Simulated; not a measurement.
Checking a run of the unnamed code on the (001) slab of Mg (cut from a parent of space group no. 194; 4 atoms in the cell). The aim is a self-consistent single point with DFT, PBE, plane waves, default PAW files.

Cell that was meant: a = 3.2534 Å, b = 3.2534 Å, c = 19.7392 Å, α = 90.00°, β = 90.00°, γ = 120.00°.

Part of the input:

Unnamed-code input:
```yaml
  xc: pbe
  pseudopotentials: { kind: paw }
scf:
  occupations: { method: fermi_dirac, width: 1.36 }
output:
  forces: true
  eigenvalues: true
```

Log, with long lists cut:

```
   [... lines left out ...]
Symmetry: 6 space group operations
Space group: P3m1 (ITA 156), of the structure as read, at distance tolerance 5.7e-5 Å
k-points: 12 of 81 (time reversal used)
Initial density: superposition of atomic densities (neutral atoms: chi_scale 0, normalization atom), corrected by the library's trained network
Initial wavefunctions: pseudopotential atomic-orbital guess
Eigensolver: davidson
Functional: x = pbe(κ = 0.804, μ = 0.2195149727645171), c = pbe(β = 0.06672455060314922)
SCF iter   1: F=—  HF=-7700.423320 eV  |F-HF|=—  |Δ(HF+E_count)|=         —  Δρ=2.24e-3  dr2=3.00e-1  ethr=1.77e-3  ⟨swp⟩=7.4  Hψ=3244  notcnv=0
all-band conjugate gradients solve this SCF's bands
preconditioner: auto → LDOS
SCF iter   2: F=—  HF=-7700.387001 eV  |F-HF|=—  |Δ(HF+E_count)|=   3.63e-2  Δρ=9.44e-4  dr2=1.44e-2  ethr=7.50e-4  ⟨swp⟩=1.0  Hψ=888  notcnv=0
SCF iter   3: F=—  HF=-7700.385161 eV  |F-HF|=—  |Δ(HF+E_count)|=   1.84e-3  Δρ=3.71e-4  dr2=1.32e-3  ethr=3.59e-5  ⟨swp⟩=2.0  Hψ=952  notcnv=0
SCF iter   4: F=—  HF=-7700.385016 eV  |F-HF|=—  |Δ(HF+E_count)|=   1.45e-4  Δρ=9.69e-5  dr2=3.44e-5  ethr=3.30e-6  ⟨swp⟩=2.1  Hψ=988  notcnv=0
SCF iter   5: F=—  HF=-7700.385031 eV  |F-HF|=—  |Δ(HF+E_count)|=   1.43e-5  Δρ=2.04e-5  dr2=1.65e-6  ethr=8.61e-8  ⟨swp⟩=3.0  Hψ=1356  notcnv=0
SCF iter   6: F=-7700.385031 eV  HF=-7700.385031 eV  |F-HF|=1.73e-8  |Δ(HF+E_count)|=   1.81e-7  Δρ=5.75e-6  dr2=5.37e-8  ethr=2.50e-10  ⟨swp⟩=12.2  Hψ=3862  notcnv=0
SCF 1 converged in 6 iterations: F = -7700.385031 eV  dr2 = 5.37e-8
Free energy (F): -7700.385031 eV
Internal energy: -7688.945768 eV  (E = F + TS)
E sigma→0 (E₀):  -7694.665399 eV
Entropy (-TS):   -11.439263 eV (-2859.816 meV/atom)
Fermi energy:    0.297688 eV
--- Forces (eV/Å), atoms counted from 1 ---
  atom   1  Mg     0.00000000    -0.00000000     0.30312233
  atom   2  Mg     0.00000000     0.00000000    -0.00009389
  atom   3  Mg    -0.00000000    -0.00000000    -0.30507212
  atom   4  Mg    -0.00000000     0.00000000     0.00204071
--- Stress (GPa, compression-positive) ---
        1.866383       0.000000      -0.000000
        0.000000       1.866383      -0.000000
       -0.000000      -0.000000       2.165528
  P = ⅓ Tr σ = 1.9661 GPa (19.661 kbar)
  The stress holds the Pulay correction. Without it, at fixed plane waves, as pw.x and ABINIT print it: P = 1.9641 GPa
```

### Question
Can these results be used? Check the input.

### Answer
The run is not sound. The fault is a smearing width that is far too large. A width of many tenths of an electronvolt moves electrons far across the Fermi level or the gap, and the free energy and its derivatives carry a large smearing term. To fix it, use a width small against the gap or band features. The run converged in 6 iterations without an error; against the sound input the free energy falls by 1.46 eV/atom and the largest force goes from 0.083 to 0.305 eV/Å.

An input that runs soundly differs in these lines (not the only fix; some lines may just follow from the change or write a value another way):
```diff
-  occupations: { method: fermi_dirac, width: 1.36 }
+  occupations: { method: fermi_dirac, width: 0.1 }
```

With that input, the run converged in 6 iterations: free energy E − TS (on the zero of these files) -7694.5269 eV; Fermi level (on the code's own zero) 1.11 eV; pressure averaged over the cell with its vacuum -0.92 GPa; largest force (vector length) 0.083 eV/Å (DFT, PBE, plane waves, default PAW files).

On the sound input: the starting cell comes from a database of computed structures (which also holds hypothetical and non-ambient phases and stackings), without a prior relaxation at this level. The slab is cut from that crystal, and its faces are unrelaxed. Its lattice was rescaled in the plane by a random factor within 2.5 % of one. The two faces of this cut differ, and no dipole correction was used.
